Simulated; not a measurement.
Data:

```
CELL_PARAMETERS angstrom
      0.00000     2.92804     2.55848
      2.92804     0.00000     2.55848
      2.92804     2.92804     0.00000
ATOMIC_POSITIONS crystal
  Ga 0.00000 0.00000 0.00000
  As 0.25000 0.25000 0.25000
```

Computed with r2SCAN with spin-orbit coupling, rigid bands (plane waves, PAW). Condition of this run: uniaxial stress along [001] of 6 GPa (compression positive) (the target of the relaxation). Geometry: cell and atoms relaxed with PBEsol, then loaded as said.

Q: Predict the hole conductivity mass (n e² τ/σ) at 300 K, by direction if it differs.

A: 0.34 (x), 0.34 (y), 0.074 (z) mₑ.

Q: What conductivity effective mass do dilute electrons have at 300 K?

A: 0.22 (x), 0.22 (y), 0.79 (z) mₑ.

Q: And the band gap?

A: 0.39 eV at this level; semilocal functionals usually fall short of the measured gap.

Rigid bands, one relaxation time for all states, no polarons. Geometry: cell and atoms relaxed with PBEsol.
